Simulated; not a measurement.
Band offset of CdS/CdSe (11-20) on CdS by the potential line-up, from a (11-20) superlattice of 7 layers of CdS and 7 of CdSe (both in the wurtzite type), in-plane lattice that of CdS; the cell holds Cd28S14Se14. Offsets are the edge of CdSe less that of CdS.

Computed with PBE (plane waves to 420 eV, PAW). Spin–orbit coupling is left out; PBE gaps are too small against experiment. Its k-point mesh 4×4×1, Fermi–Dirac width 0.01 eV.

```json
[
 {"quantity (eV)": "valence edge over the bulk's mean potential (PBE)", "CdS": "0.896", "CdSe": "0.674"},
 {"quantity (eV)": "conduction edge over the same (PBE)", "CdS": "2.008", "CdSe": "1.234"}
]
```

In the superlattice the mean electrostatic potential energy in CdSe lies +0.687 eV against that in CdS (PBE).

Work out the offsets and the type of alignment.

Valence: 0.674 − (0.896) + (+0.687) = +0.47 eV. Conduction: 1.234 − (2.008) + (+0.687) = -0.09 eV. The junction is type I (straddling).
